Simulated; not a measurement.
Start from TiPbO3 in the cubic perovskite structure (space group Pm-3m, No. 221).

```
CELL_PARAMETERS angstrom
      3.93504     0.00000     0.00000
      0.00000     3.93504     0.00000
      0.00000     0.00000     3.93504
ATOMIC_POSITIONS crystal
  Pb 0.00000 0.00000 0.00000
  Ti 0.50000 0.50000 0.50000
  O  0.00000 0.50000 0.50000
  O  0.50000 0.50000 0.00000
  O  0.50000 0.00000 0.50000
```

Method: DFT with r2SCAN, PAW potentials and a 500 eV plane-wave cutoff, scalar-relativistic without spin-orbit coupling.

One change was made to it. Results:

```json
[
 {"quantity": "band gap", "base": "1.92 eV", "after": "1.93 eV"},
 {"quantity": "hole mass (principal values)", "base": "0.24, 0.76, 0.76 mₑ", "after": "0.25, 0.77, 0.77 mₑ"},
 {"quantity": "smallest direct gap", "base": "1.92 eV", "after": "1.94 eV"},
 {"quantity": "lattice parameter a", "base": "3.935 Å", "after": "3.949 Å"}
]
```

Question: Which of these changes matches the shifts?
(A) −2 GPa
(B) 45 GPa
(C) 1.8 GPa

Answer: A, −2 GPa. For comparison, the band gap in the other runs: 45 GPa gives 1.57 eV; 1.8 GPa gives 1.91 eV.

Spin-orbit coupling is missing from the scalar runs, and it is large for Pb. Masses are band curvatures over ±0.01 Å⁻¹ around the edge. Relaxations can't break the symmetry they start with, and stability was not tested. At room temperature and pressure the real material is a tetragonal ferroelectric; the cubic structure held here is its high-temperature phase. At 45 GPa other phases may form. No spin polarisation for TiPbO3.
